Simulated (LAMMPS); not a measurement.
An MD run on a melt of Cu (fcc) with 90 % of Cu sites Ni, 2048 atoms, cooled from 2370 K to 300 K at 1e+14 K/s, at zero pressure.

Level of theory: classical MD, pair style eam, the elements' _smf7.eam files (smf7), run in LAMMPS.

```yaml
state_found: partly crystallised
density: 8.49 g/cm³ (one sample)
volume_per_atom: 11.6 Å³ (one sample)
enthalpy_per_atom: -4.158 eV (one sample)
first peak of g(r), Cu-Ni: 2.51 Å, height 4.3
coordination number of Cu by Ni: 11.7 (counted to 3.30 Å)
coordination number of Ni by Cu: 1.29 (counted to 3.30 Å)
first peak of g(r), Ni-Ni: 2.46 Å, height 5.2
coordination number of Ni by Ni: 11.4 (counted to 3.22 Å)
first peak of g(r), Cu-Cu: 2.50 Å, height 5.5
coordination number of Cu by Cu: 1.56 (counted to 3.22 Å)
most common Ni-Ni-Ni angle: in the 3° bin centred on 58.5° (mean of all 96°)
most common Cu-Ni-Ni angle: in the 3° bin centred on 58.5° (mean of all 98°)
most common Cu-Cu-Ni angle: in the 3° bin centred on 55.5° (mean of all 98°)
mean_frequency_of_the_velocity_spectrum: 6.0 THz
cost: around 4 core-minutes (rough)
```

Potential: the _smf7.eam files of the LAMMPS distribution; the Cu file's header cites Foiles, Phys Rev B 32, 7685 (1985).

Caution: the cell keeps the atom count and shape of the starting crystal, which eases freezing.

```tsv
r (Å)	g(r), Cu-Ni	g(r), Ni-Ni	g(r), Cu-Cu
2.100	0.000	0.000	0.000
2.140	0.000	0.001	0.000
2.180	0.002	0.020	0.028
2.220	0.040	0.134	0.189
2.260	0.161	0.551	0.469
2.300	0.556	1.53	1.06
2.340	1.46	2.94	2.45
2.380	2.46	4.22	3.59
2.420	3.60	5.07	4.25
2.460	4.21	5.20	4.64
2.500	4.34	4.71	5.32
2.540	4.16	4.15	5.46
2.580	3.85	3.27	4.14
2.620	3.14	2.56	3.95
2.660	2.72	1.97	3.10
2.700	2.06	1.49	2.54
2.740	1.70	1.20	2.18
2.780	1.39	0.938	1.81
2.820	1.16	0.766	1.34
2.860	0.951	0.616	0.992
2.900	0.810	0.510	0.854
2.940	0.659	0.466	0.939
2.980	0.564	0.397	0.674
3.020	0.546	0.384	0.613
3.060	0.480	0.349	0.597
3.100	0.410	0.342	0.457
3.140	0.378	0.306	0.607
3.180	0.383	0.322	0.395
3.220	0.348	0.317	0.500
3.260	0.355	0.323	0.363
3.300	0.357	0.330	0.330
3.340	0.359	0.340	0.501
3.380	0.353	0.353	0.571
3.420	0.346	0.376	0.546
3.460	0.387	0.404	0.500
3.500	0.389	0.440	0.641
3.540	0.417	0.460	0.531
3.580	0.445	0.473	0.426
3.620	0.422	0.490	0.457
3.660	0.480	0.518	0.467
3.700	0.493	0.546	0.525
3.740	0.561	0.581	0.437
3.780	0.560	0.604	0.531
3.820	0.647	0.670	0.474
3.860	0.659	0.731	0.446
3.900	0.714	0.809	0.525
3.940	0.772	0.880	0.566
3.980	0.812	0.999	0.647
4.020	0.927	1.08	0.798
4.060	1.00	1.19	0.775
4.100	1.11	1.29	0.950
4.140	1.20	1.35	1.02
4.180	1.28	1.43	1.10
4.220	1.39	1.48	1.21
4.260	1.42	1.52	1.35
4.300	1.46	1.54	1.37
4.340	1.50	1.52	1.50
4.380	1.51	1.49	1.41
4.420	1.54	1.45	1.55
4.460	1.51	1.42	1.65
4.500	1.53	1.35	1.50
4.540	1.41	1.30	1.44
4.580	1.40	1.28	1.46
4.620	1.31	1.27	1.25
4.660	1.32	1.27	1.30
4.700	1.33	1.29	1.35
4.740	1.31	1.32	1.27
4.780	1.35	1.32	1.25
4.820	1.30	1.32	1.21
4.860	1.29	1.30	1.04
4.900	1.25	1.28	1.09
4.940	1.28	1.23	1.06
4.980	1.21	1.17	1.12
5.020	1.17	1.07	1.02
5.060	1.08	0.996	1.10
5.100	1.00	0.917	1.07
5.140	0.924	0.832	0.992
5.180	0.873	0.776	0.863
5.220	0.817	0.720	0.864
5.260	0.776	0.666	0.793
5.300	0.721	0.630	0.819
5.340	0.673	0.597	0.644
5.380	0.643	0.573	0.666
5.420	0.629	0.566	0.652
5.460	0.604	0.560	0.643
5.500	0.606	0.578	0.572
5.540	0.572	0.583	0.520
5.580	0.604	0.604	0.620
5.620	0.613	0.626	0.573
5.660	0.622	0.653	0.681
5.700	0.637	0.688	0.577
5.740	0.671	0.714	0.565
5.780	0.710	0.766	0.617
5.820	0.770	0.801	0.750
5.860	0.810	0.860	0.798
5.900	0.831	0.907	0.787
5.940	0.858	0.949	0.811
5.980	0.912	1.00	0.785
6.020	0.974	1.05	0.811
6.060	1.03	1.11	0.964
6.100	1.06	1.15	1.01
6.140	1.12	1.18	1.10
```

```tsv
frequency (THz)	spectral density (1/THz), total	spectral density (1/THz), Cu	spectral density (1/THz), Ni
0.06900	0.0023	0.0002	0.0020
0.3440	0.0071	0.0011	0.0061
0.6200	0.0161	0.0025	0.0136
0.8950	0.0257	0.0038	0.0219
1.171	0.0342	0.0050	0.0292
1.446	0.0420	0.0060	0.0360
1.722	0.0510	0.0076	0.0434
1.997	0.0628	0.0099	0.0528
2.272	0.0756	0.0122	0.0634
2.548	0.0850	0.0144	0.0706
2.823	0.0919	0.0165	0.0754
3.099	0.1000	0.0178	0.0822
3.374	0.1084	0.0189	0.0895
3.649	0.1155	0.0202	0.0953
3.925	0.1210	0.0204	0.1006
4.200	0.1245	0.0203	0.1042
4.476	0.1273	0.0206	0.1068
4.751	0.1306	0.0206	0.1100
5.027	0.1337	0.0204	0.1134
5.302	0.1358	0.0203	0.1155
5.578	0.1346	0.0200	0.1146
5.853	0.1302	0.0191	0.1111
6.128	0.1267	0.0170	0.1096
6.404	0.1241	0.0153	0.1088
6.679	0.1197	0.0149	0.1048
6.955	0.1150	0.0150	0.1001
7.230	0.1132	0.0145	0.0988
7.506	0.1141	0.0138	0.1003
7.781	0.1134	0.0129	0.1005
8.057	0.1117	0.0121	0.0997
8.332	0.1099	0.0110	0.0989
8.607	0.1041	0.0095	0.0946
8.883	0.0963	0.0082	0.0881
9.159	0.0910	0.0072	0.0837
9.434	0.0864	0.0066	0.0798
9.709	0.0782	0.0055	0.0727
9.985	0.0668	0.0040	0.0628
10.26	0.0556	0.0029	0.0527
10.54	0.0444	0.0020	0.0423
10.81	0.0325	0.0012	0.0312
11.09	0.0223	0.0008	0.0215
11.36	0.0143	0.0006	0.0137
11.64	0.0084	0.0005	0.0079
11.91	0.0052	0.0004	0.0049
12.19	0.0037	0.0002	0.0035
12.46	0.0028	0.0002	0.0026
12.74	0.0022	0.0001	0.0021
13.01	0.0019	0.0001	0.0018
13.29	0.0016	0.0001	0.0015
13.57	0.0014	0.0001	0.0013
```
